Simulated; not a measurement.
# Energy of wurtzite MgSe (model structure) less that of rock-salt MgSe, by level of theory

No measured value is used here.

| level (code) | value (meV/atom) |
|---|---|
| LDA | 50 |
| PBE | -20 |
| PBEsol | 44 |
| r²SCAN | -11 |
| HSE06 | -16 |
| PBE0 | -14 |

Values are at the level's own relaxed cell; PBE0 at the r²SCAN cell. The program's density-functional and Hartree–Fock values are scalar-relativistic unless marked +SOC, with PAW data made under PBE.

A model structure was made by putting elements into a prototype or built by hand; it is no filed structure, need not be a known phase, and can be a saddle point held by its symmetry.

The program is an electronic-structure code.
